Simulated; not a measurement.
A short convergence ladder for zinc-blende BN (2 atoms in the cell; R3m, since one atom is moved off its site)

```xyz
2
Lattice="0.0000 1.7985 1.7985 1.7985 0.0000 1.7985 1.7985 1.7985 0.0000" Properties=species:S:1:pos:R:3 pbc="T T T"
B      0.0289     0.0289     0.0289
N      0.8992     0.8992     0.8992
```

Base method: PBE, PAW files (plane waves).

Base settings: basis.ecutwfc = 420 eV; kpoints.mp_grid.grid = 12 12 12; hamiltonian.xc = pbe; hamiltonian.pseudopotentials = {kind: paw} (the program's default PAW files); scf.occupations.method = fermi_dirac; scf.occupations.width = 0.02 eV.

**The width of Fermi-Dirac smearing**

The mesh stays at the base's, so the ladder's end is converged at best in this setting alone.

Only quantities that move along the ladder and can be compared are tabulated.

```tsv
scf.occupations.width	free energy less the last step's (meV/atom)	pressure (GPa)	largest difference of a force vector from the last step's (eV/Å)
1 eV	-19.39	10.76	0.057
0.5 eV	-0.32	9.58	0.003
0.2 eV	0.00	9.56	0.000
0.1 eV	0.00	9.56	0.000
```

Widest scf.occupations.width that holds the free energy within 5 meV/atom of the last step, with all finer ones: 0.5 eV; the step before is off by 19 meV/atom.

Widest scf.occupations.width that holds the pressure within 0.2 GPa of the last step, with all finer ones: 0.5 eV; the step before is off by 1.2 GPa.

Widest scf.occupations.width that holds the forces within 0.02 eV/Å of the last step, with all finer ones: 0.5 eV; the step before is off by 0.057 eV/Å.

On the base run: the starting cell has typed, rounded lattice constants, without a prior relaxation at this level. Its lattice was rescaled by up to half a per cent. One atom was moved a little off its site on purpose. In the base run, with a pressure of about 10 GPa the cell is away from its equilibrium volume at this level. In the base run, forces exceed 1 eV/Å. The program's pressure includes its estimate of the finite-basis (Pulay) stress.

Keys are those of the program.
